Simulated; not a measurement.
Input and output of a self-consistent single point for Cd3Pt (I4/mmm, 4 atoms in the cell) (unnamed code).

Level of theory: PBEsol, PAW files made with PBE (plane waves; the unnamed code).

```xyz
4
Lattice="-2.0760 2.0760 4.3157 2.0760 -2.0760 4.3157 2.0760 2.0760 -4.3157" Properties=species:S:1:pos:R:3 pbc="T T T"
Cd     0.0000     2.0760     2.1578
Cd     2.0760     0.0000     2.1578
Cd     0.0000     0.0000     4.3157
Pt     0.0000     0.0000     0.0000
```

Reference input (self-consistent single point, DFT, LDA (PW92), plane waves, PAW files made with PBE): basis.ecutwfc = 420 eV; kpoints.mp_grid.grid = 9 9 9; hamiltonian.xc = lda; hamiltonian.pseudopotentials = {kind: paw} (the program's default PAW files); scf.occupations.method = fermi_dirac; scf.occupations.width = 0.1 eV. This run's input differs from it in these lines:

Unnamed-code input:
```diff
@@ -15,3 +15,3 @@
 hamiltonian:
-  xc: lda
+  xc: pbesol
   pseudopotentials: { paw: { folder: ./paw }, kind: paw }
```

Output (repeated stretches shortened):

```
SCF iter   1: F=—  HF=-36941.810727 eV  |F-HF|=—  |Δ(HF+E_count)|=         —  Δρ=1.27e-1  dr2=2.08e1  ethr=3.10e-3  ⟨swp⟩=5.9  Hψ=11645  notcnv=0  defer=15
all-band conjugate gradients solve this SCF's bands
preconditioner: auto → Kerker (q_TF=auto, 2.750 Å⁻¹)
SCF iter   2: F=—  HF=-36939.495926 eV  |F-HF|=—  |Δ(HF+E_count)|=    2.31e0  Δρ=6.49e-2  dr2=5.79e0  ethr=3.10e-3  ⟨swp⟩=2.0  Hψ=5524  notcnv=0  defer=107
   [... lines left out ...]
SCF iter   6: F=—  HF=-36938.628287 eV  |F-HF|=—  |Δ(HF+E_count)|=   2.33e-4  Δρ=2.75e-4  dr2=1.47e-4  ethr=1.49e-6  ⟨swp⟩=2.7  Hψ=5167  notcnv=0  defer=114
SCF iter   7: F=—  HF=-36938.628248 eV  |F-HF|=—  |Δ(HF+E_count)|=   3.91e-5  Δρ=8.23e-5  dr2=5.96e-6  ethr=1.89e-7  ⟨swp⟩=2.0  Hψ=4015  notcnv=0  defer=114
SCF iter   8: F=—  HF=-36938.628245 eV  |F-HF|=—  |Δ(HF+E_count)|=   2.45e-6  Δρ=1.96e-5  dr2=4.45e-7  ethr=7.63e-9  ⟨swp⟩=2.2  Hψ=4271  notcnv=0  defer=114
SCF iter   9: F=-36938.628245 eV  HF=-36938.628245 eV  |F-HF|=8.36e-8  |Δ(HF+E_count)|=   8.45e-8  Δρ=1.04e-5  dr2=8.87e-8  ethr=1.28e-10  ⟨swp⟩=9.3  Hψ=14486  notcnv=0
SCF 1 converged in 9 iterations: F = -36938.628245 eV  dr2 = 8.87e-8
Free energy (F): -36938.628245 eV
Internal energy: -36938.584989 eV  (E = F + TS)
E sigma→0 (E₀):  -36938.606617 eV
Entropy (-TS):   -0.043257 eV (-10.814 meV/atom)
Fermi energy:    17.290470 eV
--- Forces (eV/Å), atoms counted from 1 ---
  atom   1  Cd    -0.00000000     0.00000000     0.00000000
   [... zero for the other atoms too ...]
--- Stress (GPa, compression-positive) ---
       -3.416850       0.000000       0.000000
        0.000000      -3.416850      -0.000000
        0.000000       0.000000      -3.754567
  P = ⅓ Tr σ = -3.5294 GPa (-35.294 kbar)
  The stress holds the Pulay correction. Without it, at fixed plane waves, as pw.x and ABINIT print it: P = -3.5629 GPa
```

The run converged in 9 iterations. Against the reference run the pressure goes from -7.41 to -3.53 GPa.

The starting cell comes from a database of computed structures (which also holds hypothetical and non-ambient phases and stackings), without a prior relaxation at this level. Spin polarisation is off. With a pressure of about -4 GPa the cell is away from its equilibrium volume at this level. The unnamed code's pressure includes its estimate of the finite-basis (Pulay) stress.
